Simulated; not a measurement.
**rock-salt TiN (1 1 0) on tetragonal HfO2 (1 0 0), 1 Mg on Ti sites at each interface (film strained to the substrate, started from cuts of the bulks and a machine-learned relaxation)**

A periodic stack without vacuum, rock-salt TiN (1 1 0) on tetragonal HfO2 (1 0 0), 1 Mg on Ti sites at each interface (film strained to the substrate, started from cuts of the bulks and a machine-learned relaxation): substrate slab Hf16O32, film N18Ti16Mg2, surface cells [[0, -1], [2, 0]] and [[1, -1], [1, 2]], film strained by -2.0 and +1.2 %, outermost planes HfO/HfO and NTi/NTi as cut, which need not be the usual terminations and can put a slab off its formula.

The start was prepared with a machine-learned potential, and the result is one local minimum, with the in-plane cell held and forces under 0.04 eV/Å; the HfO2 slab has left its tetragonal form here (its Hf planes are no longer evenly spaced), while the TiN film stays close to rock salt.

All values below come from PBE (plane waves to 420 eV, PAW). Spin–orbit coupling is left out; the runs are not spin-polarised; PBE gaps are too small against experiment. Its k-point mesh 5×4×1, Fermi–Dirac width 0.05 eV.

- interface area: 37.9 Å²
- period: 25.04 Å
- gaps between the outermost planes at the two interfaces: 1.32 and 1.31 Å
- Hf–Ti contacts across the interfaces within 1.22 times the sum of covalent radii: 11, mean 3.69 Å
- Hf–Mg contacts across the interfaces within 1.22 times the sum of covalent radii: 4, mean 3.38 Å
- O–Ti contacts across the interfaces within 1.22 times the sum of covalent radii: 4, mean 2.16 Å
- Hf–N contacts across the interfaces within 1.22 times the sum of covalent radii: 2, mean 2.11 Å
- each Mg also has a close O neighbour across its interface

```xyz
84
Lattice="5.2640 0.0002 0.0197 0.0001 7.2079 -0.1080 0.0950 2.9250 25.0045" Properties=species:S:1:pos:R:3 pbc="T T T"
Hf     3.2487     2.1810     1.0088
Hf     3.1122     5.8739     1.3100
Hf     0.6094     7.7838     2.4970
Hf     0.5384     4.1685     2.8268
O      4.3004     7.5541     1.2373
O      4.1795     4.5577     0.1655
O      1.8090     7.5907     0.7237
O      2.0935     3.9625     1.5623
O      5.0115     2.5297     2.0755
O      4.4287     5.6738     2.9463
O      2.3482     1.7494     2.9625
O      1.7950     6.0676     3.0489
Hf     2.6102     2.0956     4.9413
Hf     3.0636     5.4753     4.7425
Hf    -0.1865     7.7127     6.3752
Hf     0.1814     3.8720     6.3483
O      3.2152     7.4485     5.2498
O      4.0805     3.6165     4.6297
O      0.5321     8.2517     4.5319
O      1.4632     3.8794     4.5810
O      4.0266     2.2945     6.8084
O      4.9105     5.7522     5.8247
O      1.4227     2.1818     6.7644
O      2.2396     5.0630     6.6029
Hf     2.6049     1.7857     8.5000
Hf     2.2333     5.6251     8.5277
Hf    -0.2093     7.3897     9.9279
Hf    -0.6457     4.0236    10.1125
O      3.6534     7.2084     8.0982
O      2.7785     3.7438     9.0695
O      0.9933     7.3170     8.1345
O      0.1956     4.4536     8.2791
O      4.4785     2.0475     9.6491
O      3.6073     5.8771    10.2543
O      1.9002     1.2510    10.3722
O      0.9571     5.6200    10.3332
Hf     1.7577     1.6681    12.3804
Hf     1.8378     5.2995    12.0964
Hf    -0.8745     7.3554    13.8919
Hf    -0.7490     3.6052    13.5072
O      2.6345     6.9449    12.8303
O      3.2547     3.8181    11.9153
O      0.0274     7.7576    11.9270
O      0.6184     3.4120    11.8446
O      3.3075     9.1531    13.5691
O      3.3623     4.7207    14.7225
O      0.4994     9.0958    14.1356
O      0.2460     5.5214    13.3368
N      2.4354     2.4426    16.4487
N      0.7746     4.8782    16.3306
N      4.2563     7.2852    16.0124
N      5.1300     2.4667    17.7381
N      3.3324     4.9414    17.7311
N      1.6124     7.2981    17.6199
N      4.2324     7.3236    19.1584
N      2.4725     2.5131    19.2903
N      0.7097     4.9360    19.2378
N      1.5945     7.3390    20.6976
N      5.0878     2.5643    20.7476
N      3.3405     4.9498    20.7452
N      0.6974     4.9872    22.3346
N      4.2431     7.3436    22.1624
N      2.4644     2.5867    22.2976
N      3.3679     5.0201    23.8921
N      1.5932     7.4465    23.6131
N      4.9831     2.5312    23.5913
Ti     3.3691     8.4938    17.5666
Ti     1.5801     3.6899    17.7556
Ti     5.1364     6.0973    17.6175
Mg     4.1595     3.7142    16.3466
Ti     2.4619     5.9463    16.2495
Ti     0.8169     8.5633    16.2321
Ti     5.0902     6.1462    20.7278
Ti     3.3564     8.5370    20.6481
Ti     1.5795     3.7724    20.8047
Ti     0.7515     8.4927    19.1443
Ti     4.2202     3.7378    19.2714
Ti     2.4316     6.1545    19.1735
Mg     1.4785     3.6656    23.8986
Ti     5.1473     6.3957    23.6390
Ti     3.3594     8.5187    23.4415
Ti     2.4393     6.1452    22.2793
Ti     0.7169     8.6089    22.1624
Ti     4.2178     3.7930    22.4001
```
